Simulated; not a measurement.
```xyz
24
Lattice="3.2077 0.0000 0.0000 -1.6038 2.7779 0.0000 0.0000 0.0000 31.6664" Properties=species:S:1:pos:R:3 pbc="T T T"
B      0.0000     0.0000     0.0024
P      0.0000     0.0000     1.9898
B      0.0000     3.7039     2.6526
P      0.0000     3.7039     4.6192
B      0.0000     1.8520     5.2769
P      0.0000     1.8520     7.2444
B      0.0000     0.0000     7.9044
P      0.0000     0.0000     9.8933
B      0.0000     1.8520    10.5579
P      0.0000     1.8520    12.5453
B      0.0000     0.0000    13.2081
P      0.0000     0.0000    15.1747
B      0.0000     3.7039    15.8323
P      0.0000     3.7039    17.7998
B      0.0000     1.8520    18.4599
P      0.0000     1.8520    20.4488
B      0.0000     3.7039    21.1133
P      0.0000     3.7039    23.1007
B      0.0000     1.8520    23.7636
P      0.0000     1.8520    25.7302
B      0.0000     0.0000    26.3878
P      0.0000     0.0000    28.3553
B      0.0000     3.7039    29.0153
P      0.0000     3.7039    31.0043
```

Level of theory: PBE (plane waves to 420 eV, PAW). No spin–orbit coupling; PBE gaps are too small against experiment. Its k-point mesh 9×9×1, Fermi–Dirac width 0.01 eV.

Problem. Which polytype is this, and how does it compare with the cubic form?

Solution. BP 12R (hcch), stacking ACBABACBCBAC, hexagonality 50 %, space group R3m (a stacking that need not occur in nature); +3.7 meV/atom against 3C, layer spacing over a = 0.8227 (ideal 0.8165), PBE gap 1.31 eV.
